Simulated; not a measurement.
System: interstitial H in monoclinic ZrO2 strained by -1.5 % along x and y, z held (charge state +1). All values below come from PBE, PAW (plane waves to 420 eV).

Cell of 96 host sites held at the strained lattice (strain from the relaxed PBE one, atoms relaxed); the Γ point alone; Fermi-Dirac width 0.01 eV, spin-restricted; finite-size errors left in. Static, classical nuclei. The charge state is imposed; whether it is stable for some Fermi level was not computed. Sites that were not tried may lie lower. The start lies 0.032 eV above the lowest site run (PBE).

The step: one H atom jumps by itself; the atom moves 2.09 Å along (0.21, 0.17, 0.33) of the unit cell; the moving atom starts with neighbours O at 0.98, O at 2.11, O at 2.16 Å and ends with O at 0.99, O at 1.87 Å. On the band's own sampling the forward barrier is 0.32 eV. Harmonic modes of the moving H atom alone, all others held, come from finite differences of 0.015 Å. The saddle point's order was not checked.

Which three frequencies does the atom have at the start and at the saddle point?

start 14.4, 26.5, 102.8 THz; saddle point 19.5i, 33.1 and 49.3 THz.

What attempt frequency and zero-point change of the barrier follow from these modes alone, and what classical rate at 300 K?

ν = (14.4 × 26.5 × 102.8) / (33.1 × 49.3) ≈ 24 THz. The zero-point energy changes the barrier by h/2 × (82.4 − 143.7) THz = -0.127 eV. The classical rate is ν exp(−0.32/0.0259) ≈ 1e8 s⁻¹. One atom's modes give a rough prefactor, not that of the whole cell.
